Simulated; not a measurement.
## The (101) surface of NbAs in its 1x1 cell (cut with top plane As, bottom plane Nb), outermost plane spacing 0.83 Å in the ideal cut (one of several cuts of this face)

All values below come from r2SCAN, at the PBE geometry (plane waves to 500 eV, PAW).

Slab: 16 atoms, As8Nb8, 12.2 Å thick at the start; k 11x6x1, smearing 0.1 eV, dipole-corrected; single point; on the structure that PBE left under its start's symmetry; no spin, no spin-orbit, no U.

| Property | Value |
|---|---|
| surface energy (mean of two unlike faces) | 151 meV/Å^2 |
| work function of the top face | 5.40 eV |
| cost | around 6 core-minutes (rough) |
